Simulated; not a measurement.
**How the band gap of CsCl-type CoAl moves with the method**

No measured gap is used here.

```json
[
 {"level (code)": "LDA", "value (eV)": "0.00", "cell (Å³/atom)": "11.71"},
 {"level (code)": "PBE", "value (eV)": "0.00", "cell (Å³/atom)": "11.71"},
 {"level (code)": "PBE-D4", "value (eV)": "0.00", "cell (Å³/atom)": "11.24"},
 {"level (code)": "HSE06", "value (eV)": "0.00", "cell (Å³/atom)": "11.71"},
 {"level (code)": "Hartree–Fock", "value (eV)": "?", "cell (Å³/atom)": "11.51"}
]
```

**Question.** What belongs in the gaps?

**Answer.** 
- Hartree–Fock, value (eV): 3.05 (indirect). CoAl is a metal, so this gap is a failure of the method.

Computed values are for a static lattice. A gap of zero means that the bands touch or overlap; how far they overlap is not shown. The crystal itself was run without spin with LDA, PBE, PBE-D4, HSE06, Hartree–Fock; a magnetic state was not tried in these runs. HSE06: the run has no spin polarisation, so it can have missed a magnetic state. HSE06: the run warned that the count of filled bands differs between k points. Values are at a published cell; PBE-D4 at the level's own relaxed cell; Hartree–Fock at the level's own equilibrium cell. Cutoffs and k meshes differ between the levels. The program's density-functional and Hartree–Fock values are scalar-relativistic unless marked +SOC, with PAW data made under PBE.
